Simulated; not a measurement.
**YN: Li interstitial (started 1.91 Å from the nearest host atom), symmetric start**

Start from a 16-atom supercell of YN in the rock salt structure (space group Fm-3m, No. 225; a = 4.8957 Å) at its relaxed geometry.

The change: one Li atom is added in an open site, starting 1.91 Å from the nearest host atom, atoms relaxed at fixed cell.

Computed with r2SCAN (PAW, no spin-orbit coupling). k-mesh 4×4×4 (Γ-centred); smearing 0.01 eV (Fermi–Dirac).

The largest displacement of a host atom from its site in the perfect cell is 0.13 Å and the final site of the added atom is 4 N at 2.05 Å (tetrahedral).

The magnetic state is the one reached from the starting moments; the real material's order can differ, and small cells can't hold many antiferromagnetic ones. The cell is small, so the values are those of an ordered compound at a high defect concentration; dilute-limit values will differ. The defect started on the symmetric site and kept its symmetry, so it may sit on a saddle. Seeded moments were not kept for Li interstitial (started 1.91 Å from the nearest host atom). The defect cell is spin-polarised and ends with 0.0 μB.
